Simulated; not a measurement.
# Carrier properties of AlO3 (C2)

Input:

```xyz
8
Lattice="7.5779 -1.8611 0.0083 7.5779 1.8611 0.0083 -0.5725 0.0000 2.9139" Properties=species:S:1:pos:R:3 pbc="T T T"
Al    10.1098    -0.5573     2.0387
Al     4.4735    -0.5573     0.8918
O      9.2115    -0.4796     0.3339
O      5.3719    -0.4796     2.5966
O      7.0197    -1.5971     0.2680
O      7.5636    -1.5971     2.6625
O     11.6878    -0.5506     0.8376
O      2.8955    -0.5506     2.0929
```

Calculation: PBE, rigid bands (plane waves, PAW, scalar-relativistic). Condition of this run: functional PBE, cell relaxed with it. Geometry: cell and atoms relaxed with PBE.

```
Property                                                                                                                                                         Result
---------------------------------------------------------------------------------------------------------------------------------------  ------------------------------
band gap                                                                                                                                                        2.17 eV
electron conductivity mass (300 K, dilute)                                                                                                1.66 (x), 8.6 (y), 2.2 (z) mₑ
hole conductivity mass (300 K, dilute)                                                                                                   1.18 (x), 1.65 (y), 9.0 (z) mₑ
effective density of states N_c (300 K)                                                                                                                     1.6e20 cm⁻³
effective density of states N_v (300 K)                                                                                                                     2.0e20 cm⁻³
density-of-states mass, electrons                                                                                                                                3.5 mₑ
density-of-states mass, holes                                                                                                                                    4.0 mₑ
Seebeck coefficient, n-type 1e19 cm⁻³, 300 K                                                                                                                  -448 μV/K
best n-type power factor at 300 K for τ = 10 fs (best axis; densities from 1e16 to 1e21 cm⁻³ tried, whether or not they can be reached)    12.1 μW/(cm·K²) at 3e20 cm⁻³
Seebeck coefficient, p-type 1e19 cm⁻³, 300 K                                                                                                                   481 μV/K
```

Rigid bands; masses and Seebeck coefficients take one relaxation time τ for all states and one kind of carrier; polarons and phonon drag are left out. Spin-orbit coupling is left out; where it splits the top of the valence band, N_v and the p-type Seebeck coefficient come out somewhat high without it.

Computed structure with no diffraction record at hand here (it may be known, metastable or hypothetical): AlO3 (C2).
